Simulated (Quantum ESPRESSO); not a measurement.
# One base run on BP (F-43m, 2 atoms in the cell) and variants with one or two settings moved

```xyz
2
Lattice="0.0000 2.2783 2.2783 2.2783 0.0000 2.2783 2.2783 2.2783 0.0000" Properties=species:S:1:pos:R:3 pbc="T T T"
B      0.0000     0.0000     0.0000
P      1.1392     1.1392     1.1392
```

Base run A: PBE, PSlibrary ultrasoft (PBE) pseudopotentials in Quantum ESPRESSO, self-consistent single point.

Its settings: ecutwfc = 50 Ry; ecutrho = 350 Ry; occupations = fixed; potentials = {B: B.pbe-n-rrkjus_psl.1.0.0.UPF, P: P.pbe-n-rrkjus_psl.1.0.0.UPF}; K_POINTS = automatic 8 8 8 1 1 1; nbnd = 12; conv_thr = 1e-08 Ry.

The starting cell comes from a database of computed structures (which also holds hypothetical and non-ambient phases and stackings), without a prior relaxation at this level. Its lattice was rescaled by a random factor within 2.5 % of one. Another mesh or the band path of this cell gives a smaller gap, so this value is not converged in the mesh.

ΔF is the free energy per atom less that of run A. 

Runs:
- B: 3 x 3 x 1 supercell at the zone centre alone; nbnd: 12 → 44; K_POINTS: automatic 8 8 8 1 1 1 → automatic 1 1 1 0 0 0
- C: lattice scaled by 1.03
- D: occupations: fixed → smearing; nbnd: 12 → default; smearing: default → mp; degauss: default → 0.02205 Ry
- E: conv_thr: 1e-08 Ry → 0.0073 Ry
- F: K_POINTS: automatic 8 8 8 1 1 1 → automatic 20 20 20 1 1 1
- G: mixing_ndim: default → 16

```
run  ΔF (meV/atom)  pressure (GPa)  largest force (eV/Å)  gap on the mesh (eV)  k-points  valence electrons
---  -------------  --------------  --------------------  --------------------  --------  -----------------
A             0.00           -0.59                 0.000                 1.583        60                  8
B           2013.2           18.89                 0.422                 1.254         1                 72
C             47.7          -12.53                 0.000                 1.677        60                  8
D             0.00           -0.59                 0.000                 1.583        60                  8
E             1.22           -0.81                 0.000                 1.598        60                  8
F             0.00           -0.59                 0.000                 1.311       770                  8
G             0.00           -0.59                 0.000                 1.583        60                  8
```

Run F against A: The free energy stays essentially unchanged (within 1 meV/atom), the pressure stays at -0.59 GPa and the gap on the mesh goes from 1.583 to 1.311 eV.

Run E against A: The free energy goes up by 1.2 meV/atom, the pressure goes from -0.59 to -0.81 GPa and the gap on the mesh goes from 1.583 to 1.598 eV.
